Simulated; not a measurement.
## Bulk modulus B0 of LiF (model structure of the h-BN type, flat layers with Li above F, P6₃/mmc, No. 194) at several levels of theory

No measured value is used here.

```json
[
 {"level (code)": "PBE", "value (GPa)": "[?]", "cell (Å³/atom)": "9.83"},
 {"level (code)": "PBEsol", "value (GPa)": "59.1", "cell (Å³/atom)": "9.44"},
 {"level (code)": "r²SCAN", "value (GPa)": "63.7", "cell (Å³/atom)": "9.31"}
]
```

Task: Some entries are withheld; supply them.

Result: 
- PBE, value (GPa): 55.9

PBE, PBEsol, r²SCAN: the bulk modulus is −V dP/dV from two relaxed cells at ±2 % in volume. Each level is taken at its own relaxed cell. Cutoffs differ between the levels. The program's density-functional and Hartree–Fock values are scalar-relativistic unless marked +SOC, with PAW data made under PBE.

A model structure was made by putting elements into a prototype or built by hand; it is no filed structure, need not be a known phase, and can be a saddle point held by its symmetry.
